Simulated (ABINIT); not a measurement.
## Short convergence ladders for Pd (Fm-3m, 1 atom in the cell)

```
Pd
1.0
    0.00000     1.95084     1.95084
    1.95084     0.00000     1.95084
    1.95084     1.95084     0.00000
Pd
1
Direct
  0.00000   0.00000   0.00000
```

Base method: PBE, PAW (JTH v2.0 PBE PAW) (plane waves; ABINIT 10.0.3).

Base settings: pseudos = [Pd.GGA_PBE-JTH.xml]; ecut = 24 Ha; pawecutdg = 48 Ha; pawxcdev = 0; occopt = 3; tsmear = 0.1 eV; ngkpt = 8 8 8; nshiftk = 1; shiftk = 0 0 0; potentials = JTH v2.0 PBE PAW.

The count of work is k-points × plane waves × bands × iterations; it is no time. Core times come from one kind of shared machine, to one figure; runs under 30 s give none.

**The k-point mesh at a smearing width of 0.02 eV**

In this ladder: tsmear = 0.02 eV.

Only quantities that move along the ladder and can be compared are tabulated.

| ngkpt | free energy less the last step's (meV/atom) | pressure (GPa) | count of work / last | core time / last (rough) |
|---|---|---|---|---|
| 5 5 5 | 156.66 | 7.59 | 0.016 | – |
| 6 6 6 | -9.84 | 3.87 | 0.024 | – |
| 7 7 7 | -8.29 | 5.92 | 0.041 | – |
| 11 11 11 | 12.15 | 5.61 | 0.090 | 0.1 |
| 16 16 16 | -1.96 | 5.32 | 0.29 | 0.3 |
| 19 19 19 | 0.31 | 5.36 | 0.50 | 0.3 |
| 28 28 28 | 0.00 | 5.24 | 1.0 | 1 |

Coarsest ngkpt that holds the pressure within 1 GPa of the last step, with all finer ones: 7 7 7, at 0.041 of the last step's count of work; the step before is off by 1.4 GPa.

Coarsest ngkpt that holds the free energy within 5 meV/atom of the last step, with all finer ones: 16 16 16, at 0.29 of the last step's count of work and about 0.3 of the last step's time; the step before is off by 12 meV/atom.

**The width of Gaussian smearing**

In this ladder: occopt = 7; ngkpt = 13 13 13.

Narrow widths need finer meshes than wide ones, so the last steps can hold mesh noise.

Only quantities that move along the ladder and can be compared are tabulated; pressure and forces are left out, as mesh noise rules them at narrow widths.

| tsmear | free energy less the last step's (meV/atom) | core time / last (rough) |
|---|---|---|
| 1 eV | -328.69 | 0.7 |
| 0.5 eV | -102.65 | 1 |
| 0.3 eV | -38.69 | 1.0 |
| 0.1 eV | 0.00 | 1 |

Widest tsmear that holds the free energy within 5 meV/atom: not settled: the last two steps still differ by 39 meV/atom, over half the tolerance, so the ladder does not show it.

**The setting tolerance**

The mesh stays at the base's, so the ladder's end is converged at best in this setting alone.

Only quantities that move along the ladder and can be compared are tabulated.

```csv
toldfe,free energy less the last step's (meV/atom),pressure (GPa)
0.0001 Ha,-17.30,11.59
1e-06 Ha,0.00,6.47
1e-08 Ha,0.00,6.26
1e-09 Ha,0.00,6.26
```

Coarsest toldfe that holds the pressure within 0.1 GPa of the last step, with all finer ones: 1e-08 Ha; the step before is off by 0.21 GPa.

Coarsest toldfe that holds the free energy within 5 meV/atom of the last step, with all finer ones: 1e-06 Ha; the step before is off by 17 meV/atom.

On the base run: the starting cell has typed, rounded lattice constants, without a prior relaxation at this level. Its lattice was rescaled by up to half a per cent. Spin polarisation is off. In the base run, with a pressure of about 6 GPa the cell is away from its equilibrium volume at this level.

Left out of this page: 5 runs of the series outside the window shown, repeating another row's setting, or not comparable.
